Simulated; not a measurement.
# Step by step: energy of one form of InP over another

Consider the energy of one form of InP over another. The value is E(A) − E(B), in meV per atom.

A: InP (wurtzite, P6₃mc), 4 atoms in the cell; this is a structure built by hand that this text hasn't matched to a measured one.
```xyz
4
Lattice="4.2066 0.0000 0.0000 -2.1033 3.6431 0.0000 0.0000 0.0000 6.9042" Properties=species:S:1:pos:R:3 pbc="T T T"
In     0.0000     2.4287    -0.0076
P      0.0000     2.4287     2.5794
In     2.1033     1.2144     3.4445
P      2.1033     1.2144     6.0315
```

B: InP (zinc blende, F-43m), 2 atoms in the cell. Conventional cell: a = 5.9606 Å, b = 5.9606 Å, c = 5.9606 Å, α = 90.00°, β = 90.00°, γ = 90.00°.

The program with PAW potentials; structures come from PBE relaxations, nuclei static, no net charge. The program runs with its PAW set soft_1. A dispersion term (D3(BJ), or D4 for r2SCAN) was computed beside these levels and is taken off wherever the name lacks it. The runs are scalar-relativistic, without spin-orbit coupling.

Total energies of the cells in eV, at zero smearing width. They compare only within one column; the weights balance every element.

| cell | atoms | weight | PBE |
|---|---|---|---|
| A: InP (wurtzite) | 4 | +1 | -12708.13137 |
| B: InP (zinc blende) | 2 | −2 | -6354.07636 |

PBE: (-12708.13137) − 2 × (-6354.07636) = 0.021 eV; dividing by 4 atoms gives 5 meV/atom.

What follows from the PBE value: Against the thermal energy at 300 K, k_BT = 25.9 meV, the difference of 5.3 meV per atom is 0.20 k_BT. To turn the order at 1000 K, where k_BT = 86.2 meV, the higher one would need 0.061 k_B per atom more entropy.
